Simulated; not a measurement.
NH3 on the 1x1 (111) surface of fcc Ag, one in a 2x2 cell, energies for each (29.8 Å²). Energies are against NH3(g), without zero-point or thermal terms; each row is named by its start.

Method: PBE (plane waves to 420 eV, PAW).

Model: 20-atom slab, 7.1 Å thick at the start under the adsorbate (thin: gaps and levels are the slab's own), 6x6x1 mesh, Fermi-Dirac 0.1 eV, dipole correction, 8 atoms held, the rest relaxed; each run with such symmetry as its start has; no spin, no spin-orbit, no U, no dispersion correction.

A negative adsorption energy means that the adsorbate is more stable on the surface than in its reference. Starts that drift may end in the same place. Heights count from the host atoms within 0.3 Å of the top one.

| starting site | E_ads (eV) | height (Å) | nearest host atom (Å) | bonded to | Δ work function (eV) | lateral drift (Å) |
|---|---|---|---|---|---|---|
| top Ag | -0.19 | 2.55 | Ag 2.48 | Ag | -1.93 | 0.0 |
| hollow Ag-Ag-Ag over Ag at depth 2.4 Å | -0.03 | 2.89 | Ag 3.35 | none within bonding distance | -1.69 | 0.0 |
| hollow Ag-Ag-Ag over Ag at depth 4.7 Å | -0.03 | 2.90 | Ag 3.36 | none within bonding distance | -1.69 | 0.0 |
| bridge Ag-Ag (span 2.9 Å) | -0.19 | 2.55 | Ag 2.48 | Ag | -1.93 | 1.5 |
